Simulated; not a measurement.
**How far PBE and r2SCAN part for Ge2Sb2Te5, pressure 22.5 GPa**

Take Ge₂Sb₂Te₅ in the ordered Kooi stacking (space group P-3m1, No. 164; a = 4.2936 Å, c = 17.6359 Å) as the base.

(Cell as relaxed with PBE.)

Levels (PAW, earlier PAW set): PBE (420 eV, no SOC); r2SCAN (500 eV, spin-orbit coupling left out).

Each level relaxes its own structure.

```tsv
base	PBE	r2SCAN
volume per atom	31.28 Å³	30.87 Å³
lattice parameter a	4.294 Å	4.267 Å
band gap	0.53 eV	0.52 eV
```

It is then changed as follows: a hydrostatic pressure of 22.5 GPa.

```tsv
quantity	PBE	r2SCAN
volume per atom	22.61 Å³	___
c/a ratio	4.475	___
band gap	zero	___
```

Problem. Given the PBE results, estimate those of r2SCAN.

Solution. 
- volume per atom, r2SCAN: 22.82 Å³
- c/a ratio, r2SCAN: 4.176
- band gap, r2SCAN: zero

PBE's volume per atom lies 0.219 Å³ below r2SCAN's (1.0 %); PBE's c/a ratio lies 0.2995 above r2SCAN's; the two agree on the band gap. The two levels end in clearly different cell shapes. Each was relaxed from its own cell at a lower pressure, and neither was started from the other's final shape, so the difference in c/a may partly reflect two separate local minima rather than the functionals alone. Neither level is exact; r2SCAN is the comparison here, not a measurement.

A case with no gap was solved on a k-mesh chosen for an insulator, which is coarse for it. With Sb and Te present, leaving out spin-orbit coupling can change the band edges. Load acts through the strain it causes; cell and atoms are relaxed under it. Whether these cells are dynamically stable was not tested. Competing high-pressure phases were not computed. All final runs are without spin polarisation. In r2SCAN the bands overlap by about 1 eV at 22.5 GPa, so the zero gap there is no borderline case.
